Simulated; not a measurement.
**How the enthalpy of formation of zinc-blende LiBr (model structure) moves with the method**

No measured value is used here.

```csv
level (code),value (eV/atom)
LDA,-1.565
PBE,-1.572
PBEsol,-1.541
PBE-D3(BJ),-1.577
PBE-D4,-1.565
rVV10,-1.592
HSE06,-1.698
```

All values are static-lattice energies at 0 K, without zero-point or thermal terms, against bcc Li and solid Br₂ (the standard state at 298 K is the liquid). HSE06: the Li reference is a metal, where hybrids are sensitive to the k mesh and can open a false gap. Each level is taken at its own relaxed cell. The program's density-functional and Hartree–Fock values are scalar-relativistic unless marked +SOC, with PAW data made under PBE.

A model structure was made by putting elements into a prototype or built by hand; it is no filed structure, need not be a known phase, and can be a saddle point held by its symmetry.

The program is a first-principles code.
